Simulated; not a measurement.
Yb, pressure series

Consider Yb in the fcc (Cu type) structure (space group Fm-3m, No. 225; a = 5.068 Å).

Cell and atoms are relaxed at each pressure.

The values are results of PBEsol (PAW, scalar-relativistic without spin-orbit coupling), not measurements.

Notes on the quantities. enthalpy: H = E + PV relative to the base's energy.

```tsv
case	shortest interatomic distance	enthalpy
base	3.584 Å	–
pressure −2 GPa	3.724 Å	-0.43 eV/atom
pressure −1 GPa	3.647 Å	-0.21 eV/atom
pressure 1.8 GPa	3.494 Å	+0.35 eV/atom
pressure 4.2 GPa	3.404 Å	+0.79 eV/atom
pressure 9 GPa	3.275 Å	+1.57 eV/atom
pressure 18 GPa	3.117 Å	+2.86 eV/atom
pressure 30 GPa	2.985 Å	+4.36 eV/atom
pressure 45 GPa	2.876 Å	+6.02 eV/atom
pressure 60 GPa	2.797 Å	+7.53 eV/atom
```

The state of the 4f shell was not checked for lower solutions. Load acts through the strain it causes; cell and atoms are relaxed under it. No phonon test of stability was made. Competing high-pressure phases were not computed. Starting moments died away, wholly or in part, for the base; another magnetic solution may exist. All final runs are without spin polarisation.
